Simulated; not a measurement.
Base system: SrO in the rock salt structure (space group Fm-3m, No. 225).

```xyz
2
Lattice="0.0000 2.5612 2.5612 2.5612 0.0000 2.5612 2.5612 2.5612 0.0000" Properties=species:S:1:pos:R:3 pbc="T T T"
Sr     0.0000     0.0000     0.0000
O      2.5612     2.5612     2.5612
```

Cartesian axes are those of the cell as printed.

All numbers come from DFT with PBEsol, PAW potentials and a 420 eV plane-wave cutoff, scalar-relativistic without spin-orbit coupling.

For the base:

* **Smallest direct gap**: 3.26 eV
* **Electron mass**: 1.2 mₑ along k, 0.39 mₑ across (at X)
* **Valley order**: X along ⟨100⟩ 3.20 eV; Γ 3.93 eV
* **Valence-band top at Γ**: 0.00, 0.00, 0.00 eV

Modification: a pure shear with ε_xy = ε_yx = 0.0029, atoms relaxed at fixed cell.

Task: How does this affect the smallest direct gap, electron mass, valley order, stress and valence-band top at Γ?

Result: The smallest direct gap is still 3.26 eV; the electron mass stays 1.2 mₑ along k, 0.39 mₑ across (at X); the valley order (the lowest conduction-band minima on the path, energy above the VBM, named in the base's zone) changes from X along ⟨100⟩ 3.20 eV; Γ 3.93 eV to X along [001] 3.19 eV; X along [100] 3.19 eV; Γ 3.92 eV; the stress (xx, yy, zz, yz, xz, xy; compression positive) amounts to (0.00, 0.00, -0.01, 0.00, 0.00, -0.32) GPa; the valence-band top at Γ (three highest levels, from the VBM) goes from 0.00, 0.00, 0.00 eV to 0.00, -0.01, -0.01 eV.

The cells carry an imposed strain or load. Effective masses come from finite differences of ±0.01 Å⁻¹. Along k means along the line from Γ to the band edge. No phonon test of stability was made.
